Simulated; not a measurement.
Base system: BN (space group P6_3/mmc, No. 194; a = 2.506 Å, c = 6.615 Å; layered, stacked along the Cartesian z axis). Axes: x lies along a and z along c of the hexagonal cell.

All numbers come from PBE-D3(BJ) (PAW, no spin-orbit coupling).

For the base:

- Band gap: 4.24 eV

Modification: uniaxial strain ε_xx = +3.00 %, all other strain components held at zero; the atoms relax in the strained cell.

### Question
Predict the new largest internal atomic displacement, band gap, energy relative to the base and stress.

### Answer
The largest internal atomic displacement is 0.030 Å; the band gap decreases by 0.15 eV (4.24 eV → 4.09 eV); the energy increases by 21 meV/atom; the stress (xx, yy, zz, yz, xz, xy; compression positive) amounts to (-24.32, -5.37, 0.03, 0.00, 0.00, 0.00) GPa.

Stability against distortions was not tested.
